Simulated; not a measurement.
A structure of (Si)1/(Ge)1 zinc blende (110) superlattice on Ge (the substrate's cell is 0.3 % off cubic on its mesh, so the two in-plane strains differ) off equilibrium:

```xyz
4
Lattice="4.0776 0.0000 0.0000 0.0000 5.7506 0.0000 0.0000 0.0000 3.9031" Properties=species:S:1:pos:R:3 pbc="T T T"
Si     0.0000     0.0000     0.0000
Si     2.0388     1.4377     0.0000
Ge     2.0388     2.8753     1.9516
Ge     0.0000     4.3130     1.9516
```

Method: PBE (plane waves to 420 eV, PAW). Spin–orbit coupling is left out. Its k-point mesh 8×6×8, Fermi–Dirac width 0.01 eV.

**Question.** What forces act on the atoms (eV/Å, in the order given), and what is the pressure?

**Answer.** 
| atom | Fx | Fy | Fz |
|---|---|---|---|
| Si1 | 0.000 | 0.732 | 0.000 |
| Si2 | 0.000 | -0.732 | 0.000 |
| Ge3 | 0.000 | -0.164 | 0.000 |
| Ge4 | 0.000 | 0.164 | 0.000 |

Pressure: -2.52 GPa.
